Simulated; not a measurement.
## A computed series for BaAg2GeS4: response to strain

Start from BaAg$_{2}$GeS$_{4}$ (space group I-42m, No. 121).

```yaml
crystal:
  lattice:
    - [-3.42299, 3.42299, 4.13971]
    - [3.42299, -3.42299, 4.13971]
    - [3.42299, 3.42299, -4.13971]
  atoms:
    - { symbol: Ge, position: [0.50000, 0.50000, 0.00000] }
    - { symbol: Ag, position: [0.75000, 0.25000, 0.50000] }
    - { symbol: Ag, position: [0.25000, 0.75000, 0.50000] }
    - { symbol: S, position: [0.53362, 0.53362, 0.37930] }
    - { symbol: S, position: [0.46638, 0.84569, 0.00000] }
    - { symbol: S, position: [0.15431, 0.15431, 0.62070] }
    - { symbol: S, position: [0.84569, 0.46638, 0.00000] }
    - { symbol: Ba, position: [0.00000, 0.00000, 0.00000] }
```

Cartesian axes are those of the cell as printed.

Strains are applied to the cell and any free atomic positions relax; under biaxial strain the out-of-plane vector relaxes too.

Method: Kohn–Sham DFT with the PBE functional, run with PAW and 420 eV plane waves, no spin-orbit coupling.

Notes on the quantities. pressure: mean of the normal stresses, compression positive.

```csv
change,band gap,out-of-plane strain,hole mass,pressure
base,0.55 eV,–,"0.84 mₑ along k, 0.49 mₑ across (at M)",0.00 GPa
"biaxial strain −3.00 %, plane normal [001], relaxed out of plane",0.97 eV,+6.24 %,"0.66 mₑ along k, 0.90 mₑ across (at M)",1.17 GPa
"biaxial strain −2.25 %, plane normal [001], relaxed out of plane",0.85 eV,+4.41 %,0.70 mₑ (at M),0.93 GPa
"biaxial strain −1.50 %, plane normal [001], relaxed out of plane",0.74 eV,+2.73 %,"0.74 mₑ along k, 0.60 mₑ across (at M)",0.66 GPa
"biaxial strain −0.75 %, plane normal [001], relaxed out of plane",0.64 eV,+1.30 %,"0.79 mₑ along k, 0.53 mₑ across (at M)",0.34 GPa
```

Masses are band curvatures over ±0.01 Å⁻¹ around the edge. Along k means along the line from Γ to the band edge. Stability against distortions was not tested.
